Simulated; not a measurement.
Start from YN in the rock salt structure (space group Fm-3m, No. 225; a = 4.8957 Å).

Structures relaxed with DFT with r2SCAN, PAW potentials and a 500 eV plane-wave cutoff, no SOC.

Base:

Simulated powder pattern, Cu Kα, λ = 1.54184 Å (kinematic, ideal powder, no thermal factors, no anomalous dispersion; the 10 strongest lines at most, above 2 %, up to 2θ = 90°):

```csv
2θ (°),I/Imax (%),hkl
31.66,100,(111)
36.71,93,(200)
52.90,61,(220)
62.97,45,(311)
66.12,20,(222)
78.08,9.3,(400)
86.69,20,(331)
89.53,28,(420)
```

Now apply this change: Cl takes the place of N on all its sites; the structure is relaxed again.

After the change:

Simulated powder pattern, Cu Kα, λ = 1.54184 Å (kinematic, ideal powder, no thermal factors, no anomalous dispersion; the 10 strongest lines at most, above 2 %, up to 2θ = 90°):

| 2θ (°) | I/Imax (%) | hkl |
|---|---|---|
| 27.88 | 35 | (111) |
| 32.30 | 100 | (200) |
| 46.33 | 70 | (220) |
| 54.94 | 18 | (311) |
| 57.61 | 24 | (222) |
| 67.61 | 11 | (400) |
| 74.64 | 7.4 | (331) |
| 76.93 | 30 | (420) |
| 85.91 | 23 | (422) |

The indices refer to each structure's own conventional cell; one index is shown for lines that coincide.

No phonon test of stability was made. As relaxed here, YCl is a hypothetical phase, not in the database extracts checked. All final runs are without spin polarisation.
